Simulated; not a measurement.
Starting geometry of a relaxation of a model of amorphous Hf18O35, as a machine-learned potential (CHGNet) left it. It is a model cell: composition and starting density were chosen by hand, and all elements were melted together. Formal charges leave 2 electrons over.

```
CELL_PARAMETERS angstrom
      8.81895     0.00000     0.00000
      0.00000     8.81895     0.00000
      0.00000     0.00000     8.81895
ATOMIC_POSITIONS crystal
  Hf 0.95681 0.20102 0.38711
  Hf 0.21977 0.84376 0.37244
  Hf 0.41276 0.67840 0.72186
  Hf 0.81340 0.69452 0.74758
  Hf 0.96361 0.36767 0.98900
  Hf 0.24651 0.18126 0.06084
  Hf 0.28575 0.47250 0.27180
  Hf 0.89298 0.97122 0.07466
  Hf 0.77021 0.24991 0.67245
  Hf 0.69197 0.91641 0.46462
  Hf 0.14201 0.43799 0.65345
  Hf 0.70345 0.55077 0.32080
  Hf 0.51636 0.83542 0.13247
  Hf 0.36428 0.15427 0.50122
  Hf 0.58251 0.42822 0.98320
  Hf 0.06426 0.03788 0.72727
  Hf 0.51641 0.01933 0.82685
  Hf 0.14675 0.73223 0.00613
  O  0.85340 0.05264 0.56711
  O  0.01435 0.25026 0.62134
  O  0.37966 0.37922 0.06311
  O  0.78830 0.35102 0.45384
  O  0.76875 0.68015 0.51702
  O  0.29920 0.23432 0.29122
  O  0.21007 0.59978 0.81231
  O  0.15302 0.28698 0.87474
  O  0.30821 0.71281 0.19325
  O  0.91705 0.74869 0.96549
  O  0.05313 0.85026 0.21107
  O  0.88793 0.14630 0.86794
  O  0.39259 0.80299 0.90973
  O  0.59181 0.55056 0.78479
  O  0.77213 0.40330 0.12184
  O  0.10934 0.43927 0.41791
  O  0.67724 0.93334 0.98770
  O  0.44336 0.93764 0.36549
  O  0.02157 0.19476 0.15153
  O  0.34001 0.35112 0.60907
  O  0.49543 0.49870 0.35749
  O  0.28231 0.69694 0.53144
  O  0.98585 0.82841 0.69188
  O  0.80652 0.05257 0.28632
  O  0.10170 0.51510 0.09970
  O  0.14363 0.04320 0.46639
  O  0.60280 0.23666 0.84245
  O  0.31068 0.03973 0.70698
  O  0.42306 0.04847 0.04414
  O  0.58460 0.62081 0.09378
  O  0.60377 0.84042 0.68996
  O  0.58151 0.11717 0.57736
  O  0.69719 0.78778 0.27345
  O  0.89382 0.46890 0.77971
  O  0.11671 0.97718 0.95553
```

Method: PBE, scalar-relativistic without spin-orbit coupling (plane waves to 420 eV, PAW). Sampling: the zone centre alone; Fermi-Dirac width 0.02 eV; no spin polarisation. The cell is held.

Cut-offs for bonds: Hf-Hf 3.34 Å, Hf-O 2.62 Å, O-O 1.58 Å. Two cations that share two anions don't count as bonded, nor two that share one unless they lie closer than Hf-Hf 3.25 Å.

What does the relaxation do?

The energy falls by 27 meV/atom in 24 steps, and the largest force component goes from 0.67 to 0.017 eV/Å. The calculation finished and met its thresholds. Stress components of up to 2.3 GPa stay. Mean coordination at one set of cut-offs (metal atoms count anions alone where O, N, F or Cl are present): Hf 6.28 to 6.22, O 3.23 to 3.20. A later run seeded with moments lost them.

Which 12 atoms move most, and how (Å, apart from the cell's own change and a common shift)?


```tsv
atom	dx	dy	dz
O52	-0.52	0.03	0.21
Hf3	-0.18	0.53	0.01
Hf11	0.28	0.23	-0.35
O46	0.29	-0.42	0.00
O26	-0.01	-0.48	0.11
Hf8	-0.17	-0.39	0.23
O32	-0.30	0.37	0.06
O35	0.10	-0.31	-0.31
Hf6	0.01	-0.42	0.15
O29	-0.21	-0.34	0.18
O20	0.04	0.39	0.07
Hf4	-0.22	0.20	0.27
```
